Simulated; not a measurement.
**Habitual settings against a tight run: a (001) slab of CsPbBr3 (cut from a parent of space group no. 221; 10 atoms in the cell)**

Self-consistent single point.

```yaml
crystal:
  lattice:
    - [5.94863, 0.00000, 0.00000]
    - [0.00000, 5.94863, 0.00000]
    - [0.00000, 0.00000, 20.92290]
  atoms:
    - { symbol: Cs, position: [0.01667, 0.99595, 0.42938] }
    - { symbol: Cs, position: [0.99948, 0.00711, 0.71273] }
    - { symbol: Pb, position: [0.50269, 0.49647, 0.28669] }
    - { symbol: Pb, position: [0.50050, 0.49587, 0.57109] }
    - { symbol: Br, position: [0.49748, 0.49797, 0.43004] }
    - { symbol: Br, position: [0.98797, 0.49767, 0.28480] }
    - { symbol: Br, position: [0.50137, 0.01286, 0.28598] }
    - { symbol: Br, position: [0.49216, 0.49357, 0.71359] }
    - { symbol: Br, position: [0.00147, 0.50796, 0.57024] }
    - { symbol: Br, position: [0.50020, 0.99458, 0.57332] }
```

Method: PBE, PAW files (plane waves).

Base settings: basis.ecutwfc = 30.9 Ry; kpoints.mp_grid.grid = 3 3 1; hamiltonian.xc = pbe; hamiltonian.pseudopotentials = {kind: paw} (the program's default PAW files); scf.occupations.method = fermi_dirac; scf.occupations.width = 0.0073 Ry.

Tight run (finer mesh or higher cutoff; not a proven limit): basis.ecutwfc: 30.9 Ry → 43.4 Ry; kpoints.mp_grid.grid: 3 3 1 → 5 5 1; scf.convergence.dr2_threshold: default (1e-07 eV) → 1e-09 eV. It gave gap on the k-point mesh 2.56 eV; pressure averaged over the cell with its vacuum -0.04 GPa; largest force (vector length) 0.650 eV/Å.

Quick runs, as changes from the base:
- A: the base itself
- B: kpoints.mp_grid.grid: 3 3 1 → 4 4 1; scf.occupations.method: fermi_dirac → cold; scf.occupations.width: 0.0073 Ry → 0.01 Ry
- C: basis.ecutwfc: 30.9 Ry → 15.4 Ry; kpoints.mp_grid.grid: 3 3 1 → 2 2 1; scf.occupations.method: fermi_dirac → methfessel_paxton; scf.occupations.width: 0.0073 Ry → 0.01 Ry

Gaps are read on each run's own Γ-centred mesh. The odd meshes (3 3 1 and the tight run's 5 5 1) skip the zone-boundary corner, where the band edges of cubic CsPbBr3 fold to in this slab, and so give too wide a gap; the even meshes of B and C hold it. The negative gap differences of B and C thus mostly show the tight run's miss, not theirs.

The count of work is k-points × plane waves × bands × iterations; it is no time. 

The starting cell comes from a database of computed structures (which also holds hypothetical and non-ambient phases and stackings), without a prior relaxation at this level. The slab is cut from that crystal, and its faces are unrelaxed. Its atoms were displaced at random. Spin-orbit coupling is off. Spin polarisation is off, though cut faces can carry moments; a gap of a slab can lie between surface states. The two faces of this cut differ, and no dipole correction was used.

```
run  energy less tight (meV/atom)  largest miss in a force vector (eV/Å)  gap on the mesh less tight (eV)  count of work / tight
---  ----------------------------  -------------------------------------  -------------------------------  ---------------------
A                           -13.1                                  0.040                            0.495                   0.18
B                             5.4                                  0.026                           -0.450                   0.37
C                          1158.4                                  0.156                           -0.342                  0.051
```

Among the runs at the tight run's level, the energy misses run from 5.4 to 1158.4 meV/atom.

Left out of this page: 3 runs of the series outside the window shown, repeating another row's setting, or not comparable.

Keys are those of the program.
